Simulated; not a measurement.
Se, response to strain

The parent structure is Se (space group P3_121, No. 152; a = 4.5294 Å, c = 5.0424 Å; made of chains). Axes: x lies along a and z along c of the hexagonal cell.

Strains are applied to the cell and any free atomic positions relax; under biaxial strain the out-of-plane vector relaxes too; under stress the whole cell relaxes.

Calculations: DFT with PBE, PAW potentials and a 420 eV plane-wave cutoff, no spin-orbit coupling, earlier PAW set.

```csv
change,gap character,band gap,electron mass,shortest interatomic distance
base,"indirect, L → H",1.04 eV,"0.16 mₑ along c, 0.37 mₑ across (at H)",2.400 Å
"biaxial strain −3.27 %, plane normal [001], relaxed out of plane","indirect, L–H (40 % along) → H",0.85 eV,"0.14 mₑ out of plane, 0.26 mₑ in plane (at H)",2.413 Å
"biaxial strain −2.46 %, plane normal [001], relaxed out of plane","indirect, L → H",0.90 eV,"0.14 mₑ out of plane, 0.29 mₑ in plane (at H)",2.409 Å
"biaxial strain +0.86 %, plane normal [001], relaxed out of plane","indirect, L → H",1.08 eV,"0.17 mₑ out of plane, 0.40 mₑ in plane (at H)",2.398 Å
"biaxial strain +3.29 %, plane normal [001], relaxed out of plane","indirect, L → H",1.21 eV,"0.19 mₑ out of plane, 0.49 mₑ in plane (at H)",2.391 Å
isotropic strain −1.02 %,"indirect, L → H",1.07 eV,"0.16 mₑ along c, 0.35 mₑ across (at H)",2.400 Å
isotropic strain +0.66 %,"indirect, L → H",1.01 eV,"0.16 mₑ along c, 0.39 mₑ across (at H)",2.401 Å
uniaxial strain ε_xx = +0.59 %,"indirect, M₂ → D",1.04 eV,"0.16 mₑ along z, 0.38 mₑ across (at H)",2.399 Å
uniaxial strain ε_yy = +1.20 %,"indirect, L₂ → D",1.06 eV,"0.17 mₑ along z, 0.39 mₑ across (off the base's special points)",2.398 Å
"uniaxial stress, 8 GPa tension along z",–,zero,–,2.488 Å
```

A case with no gap was solved on a k-mesh chosen for an insulator, which is coarse for it. Effective masses come from finite differences of ±0.01 Å⁻¹. Stability under load was not tested beyond the relaxation. No dispersion term is included, though the crystal is made of layers, chains or molecules, so its spacings can come out too wide. The zero or small gap of Se under uniaxial stress, 8 GPa tension along z can change with the level of theory. Labels are those of the standard path for the cell's own space group.
